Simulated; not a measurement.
PbI2 (P6₃mc, No. 186), treated with r²SCAN+rVV10 (plane waves, PAW).

Numerical settings: plane-wave cutoff 560 eV, 12×12×4 k mesh (along the axes of the cell as run), Fermi–Dirac smearing 0.01 eV, scalar-relativistic PAW data made under PBE.

Cell (relaxed at this level):

```xyz
6
Lattice="4.5599 0.0000 0.0000 -2.2800 3.9490 0.0000 0.0000 0.0000 14.1382" Properties=species:S:1:pos:R:3 pbc="T T T"
Pb     0.0000     2.6327     0.0003
Pb     2.2800     1.3163     7.0694
I      0.0000     2.6327     5.1876
I      2.2800     1.3163    12.2567
I      0.0000     0.0000     8.9504
I      0.0000     0.0000     1.8812
```

Q: What does this level give for the band gap?

A: 
band gap: 2.60 eV

Spin–orbit coupling is not included; with these elements it can move the gap by several tenths of an eV or more.

Computed values are for the static lattice.

It cost around 5 core-minutes (rough) of CPU time.

The program is a code for electronic structure.
